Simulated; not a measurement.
The structure below was relaxed with DFT with r2SCAN, PAW potentials and a 500 eV plane-wave cutoff, no spin-orbit coupling, earlier PAW set.

```
MgO2
1.0
    0.00000     2.68623     5.54792
    1.89329     0.00000     5.54792
    1.89329     2.68623     0.00000
Mg O
2 4
Cartesian
  1.89329   2.68623   9.66184
  1.89329   2.68623   1.43401
  0.94664   1.34311   0.00000
  0.94664   1.34311   5.54792
  0.94664   1.34311   2.77396
  2.83993   4.02934   8.32189
```

Question: Find the space group and the Wyckoff positions.

Answer: Space group Fmmm (No. 69); a = 3.787 Å, b = 5.372 Å, c = 11.096 Å, α = β = γ = 90.00°

```
atom  site  symmetry       x       y       z
----  ----  --------  ------  ------  ------
Mg      8i       mm2  0.0000  0.0000  0.1292
O       8e     ..2/m  0.2500  0.2500  0.0000
O       8f       222  0.2500  0.2500  0.2500
```

Question: Describe the coordination.

Answer: The crystal has 24 atoms in its conventional cell. Conventional cell: a = 3.7866 Å, b = 5.3725 Å, c = 11.0958 Å, α = β = γ = 90.00°. Mg has 8 O at 2.120–2.181 Å. O1 has 4 Mg at 2.181 Å (square planar). O2 has 4 Mg at 2.120 Å. Each O also has 2 O at 1.893 Å, closer than any Mg but too far for a normal O–O bond, so they are not counted as neighbours. (Neighbours: up to the widest gap in distance over summed covalent radii, below 1.35, at either atom; cation-cation and far metal-metal contacts left out.)

No phonon test of stability was made. The final runs are not spin-polarised. The cell was made from ZrO2 by this change: Zr → Mg; the result is a hypothetical phase, not in the database extracts checked.
